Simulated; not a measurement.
Starting structure for a constructed model of the (111) surface of fcc Al, a layer of Au in place of the third plane (bottom of the slab: a bare face, its two planes held).

```yaml
crystal:
  lattice:
    - [2.85810, 0.00000, 0.00000]
    - [-1.42905, 2.47518, 0.00000]
    - [0.00000, 0.00000, 28.00000]
  atoms:
    - { symbol: Al, position: [0.33333, 0.66667, 0.28843] }
    - { symbol: Al, position: [0.66667, 0.33333, 0.37177] }
    - { symbol: Al, position: [0.00000, 0.00000, 0.45511] }
    - { symbol: Au, position: [0.33333, 0.66667, 0.54167] }
    - { symbol: Al, position: [0.66667, 0.33333, 0.62823] }
    - { symbol: Al, position: [0.00000, 0.00000, 0.71157] }
```

Method: PBE (plane waves to 420 eV, PAW).

Set-up: 6 atoms, 11.8 Å thick at the start with caps and adatoms (thin: gaps and levels are the slab's own); mesh 15x15x1; 0.1 eV smearing; dipole correction on; 2 atoms held, the rest relaxed; start symmetry kept, larger cells not searched; no spin, no spin-orbit, no U. Held atoms (counted from 1): 1, 2.

**Question.** Which atoms move most when this structure relaxes, how far, and what energy is gained?

**Answer.** the energy falls by 0.076 eV. In PBE it is, or lies within 0.01 eV a 1x1 cell of, the lowest of the 2 structures of its composition computed so far; subsurface sites and larger cells were not tried. Moves over a fifth of the largest (Å, atoms counted from 1):

```tsv
atom	Δx	Δy	Δz
Al6	0.00	0.00	-0.39
Al5	0.00	0.00	-0.36
Au4	0.00	0.00	-0.17
```

Path of the relaxation:

```tsv
step	E − E_final (eV)	largest force component (eV/Å)
1	0.076	0.424
2	0.021	0.168
3	0.002	0.038
4	0.000	0.030
5	0.000	0.003
```
